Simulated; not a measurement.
Rock-salt ZnO (high-pressure phase) was calculated with revPBE (PAW).

Numerical settings: plane-wave cutoff 520 eV, 14×14×14 k mesh, Fermi–Dirac smearing 0.01 eV, scalar-relativistic PAW data made under PBE.

Energies at three volumes about the minimum:

| V (Å³/atom) | E − E_lowest (meV/atom) |
|---|---|
| 10.175 | 2.05 |
| 10.383 | 0.00 |
| 10.591 | 1.94 |

Fit a parabola by hand: where is the minimum, what lattice constant follows, and what is the bulk modulus?

Slopes: (0.00 − 2.05)/(10.383 − 10.175) = -9.856 and (1.94 − 0.00)/(10.591 − 10.383) = 9.327 meV/Å³. Curvature E″ = 2 × (9.327 − (-9.856))/(10.591 − 10.175) = 92.226 meV/Å⁶. From the middle of the first interval, the slope vanishes at V0 = 10.2790 − (-9.856)/92.226 = 10.386 Å³/atom. B = V0 E″ = 10.386 × 92.226 meV/Å³ × 0.1602 GPa per meV/Å³ = 153 GPa. With 8 atoms in the cube, a = (8 × 10.386)^(1/3) = 4.364 Å. The full Birch–Murnaghan fit to all volumes gives V0 = 10.382 Å³/atom and B0 = 154 GPa.

Note: the relaxation could not lower the start's symmetry, so the cell can be a saddle point above a distorted one.
